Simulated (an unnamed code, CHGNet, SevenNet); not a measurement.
# Energy of stishovite (SiO2) less that of α-quartz (SiO2), by level of theory

Reference value: 117 meV/atom (measured, 298 K, copied from a table, unchecked, enthalpy difference at 298.15 K and 1 bar of assessed values, no zero-point or thermal part removed; as tabulated in Holland et al. (2018), doi:10.1093/petrology/egy048).

| level (code) | value (meV/atom) |
|---|---|
| CHGNet-r²SCAN | 139 |
| SevenNet-0 | 191 |
| SevenNet-l3i5 | 190 |
| LDA (unnamed code) | ? |
| PBE (unnamed code) | 188 |
| PBEsol (unnamed code) | 68 |
| PBE-D3(BJ) (unnamed code) | ? |
| PBE-D4 (unnamed code) | ? |
| rVV10 (unnamed code) | ? |
| r²SCAN (unnamed code) | 143 |
| HSE06 (unnamed code) | 166 |
| PBE0 (unnamed code) | 165 |

### Question
Complete the blanks.

### Answer

- LDA (unnamed code), value (meV/atom): 2
- PBE-D3(BJ) (unnamed code), value (meV/atom): 92
- PBE-D4 (unnamed code), value (meV/atom): 90
- rVV10 (unnamed code), value (meV/atom): 163

Differences against the reference: CHGNet-r²SCAN +22 meV/atom, SevenNet-0 +74 meV/atom, SevenNet-l3i5 +73 meV/atom, LDA -115 meV/atom, PBE +71 meV/atom, PBEsol -49 meV/atom, PBE-D3(BJ) -25 meV/atom, PBE-D4 -27 meV/atom, rVV10 +46 meV/atom, r²SCAN +26 meV/atom, HSE06 +49 meV/atom, PBE0 +48 meV/atom.

Once the reference is moved by up to 10 meV/atom (a margin picked here for doubts on the reference and the settings, and for temperature and zero-point motion) and values within 2 meV/atom count as equal, the nearest can be CHGNet-r²SCAN (+22 meV/atom), PBE-D3(BJ) (-25 meV/atom) or PBE-D4 (-27 meV/atom). Farthest off among them: LDA (-115 meV/atom). Every level orders the two phases as the reference does, though LDA's 2 meV/atom is practically a tie.

The reference isn't brought to a static lattice, while the calculations are for one, so the differences are not the levels' errors alone.  Values are at the level's own equilibrium cell, with two exceptions: PBE0 is at the r²SCAN cell, and under HSE06 only stishovite was relaxed, while quartz was a single-point run. The unnamed code's density-functional and Hartree–Fock values are scalar-relativistic unless marked +SOC, with PAW data made under PBE.

Machine-learned potentials (CHGNet-r²SCAN, SevenNet-0, SevenNet-l3i5) are trained on DFT data: a solid inside that data is no test of them.

Differences are worked out from the printed values.
